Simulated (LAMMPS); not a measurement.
Liquid films of Cu with 25 % of Cu sites Ni at 1740 K.

The levels:
- EAM-type CuNi.eam.alloy: classical MD, pair style eam/alloy, file CuNi.eam.alloy (LAMMPS); Onat and Durukanoglu, J Phys Cond Matt, 26, 035404 (2014)
- EAM-type smf7: classical MD, pair style eam, the elements' _smf7.eam files (smf7) (LAMMPS); Foiles, Phys Rev B 32, 7685 (1985)
- EAM-type universal-3 set of Foiles, Baskes and Daw: classical MD, pair style eam, the elements' _u3.eam files (universal-3 set of Foiles, Baskes and Daw) (LAMMPS); Foiles et al, Phys Rev B, 33, 7983 (1986)

| potential | surface tension | excess energy | rough cost (ms per atom and simulated ps) |
|---|---|---|---|
| EAM-type CuNi.eam.alloy | 1.65 ± 0.03 N/m | 1.9 J/m² | 1 to 3 |
| EAM-type smf7 | 0.70 ± 0.02 N/m | 0.97 J/m² | 0.3 to 1 |
| EAM-type universal-3 set of Foiles, Baskes and Daw | 0.77 ± 0.03 N/m | 1.1 J/m² | 1 to 3 |

Costs are rough: whole-run CPU time with set-up and analysis, from shared machines, in bands a factor of about three wide.

The ± values are statistical; the model's systematic error is not in them.
